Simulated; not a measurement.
Functionals compared on OH on the 1x1 (100) surface of rock-salt MgO (cut with top plane Mg + O), one in a 2x2 cell, started at the site 'hollow Mg-Mg-O-O', in the program (plane waves, PAW). The structure was relaxed with PBE; the other rows are single points on it, each with its references at the same level. Cutoff 420 eV (500 eV for r2SCAN). The points keep PBE's geometry, so the relaxation of a polaron and the settling of charge on one site are left out.

Model: 34-atom slab, 6.4 Å thick at the start under the adsorbate (thin: gaps and levels are the slab's own), 3x3x1 mesh, Fermi-Dirac 0.01 eV, dipole correction, 16 atoms held, the rest relaxed; start symmetry kept, larger cells not searched; spin-polarised, ending with about 1.0 μB a cell; orders that need a larger cell were not tried, no spin-orbit, no U, no dispersion correction. At the end it is bonded to 2 Mg. In PBE it is, or lies within 0.03 eV of, the lowest of the starts that converged. These notes are the PBE run's. RPBE: The program's check for a lower electronic state was not made. r2SCAN: The program's check for a lower electronic state was not made. Adsorption energies are against H2O(g) − ½ H2(g). A negative adsorption energy means that the adsorbate is more stable on the surface than in its reference.

| functional | adsorption energy (eV) | magnetic moment of the cell (μB) | rough cost of the single point |
|---|---|---|---|
| PBE | 1.95 | 1.00 | – |
| RPBE | … | 1.00 | around 5 core-minutes (rough) |
| r2SCAN | 1.84 | 1.00 | around 7 core-minutes (rough) |

Some entries are withheld; supply them.


- RPBE, adsorption energy (eV): 2.01

The program is an electronic-structure code.
